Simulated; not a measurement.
Gap of rock salt GaN, (001) cell, strained to NbN (GaN held in this type, which need not be the stable form; held in plane at the lattice of NbN), on one geometry relaxed at PBE.

Methods: PBE (plane waves to 420 eV, PAW); r2SCAN (plane waves to 500 eV, PAW); HSE06 (plane waves to 420 eV, PAW). Geometries and values that name no level are of the first. Scalar-relativistic, without spin–orbit coupling; PBE gaps are too small against experiment. Its k-point mesh 10×10×8, Fermi–Dirac width 0.01 eV. HSE06 ran on meshes of its own (6×6×5); its edges and gaps are taken over the mesh and over extra points off it, mostly where PBE has its edges.

| level | gap (eV) |
|---|---|
| PBE | 0.00 |
| r2SCAN | ___ |
| HSE06 | 1.03 |

### Question
Fill in the missing entries.

### Answer

- r2SCAN, gap (eV): 0.40
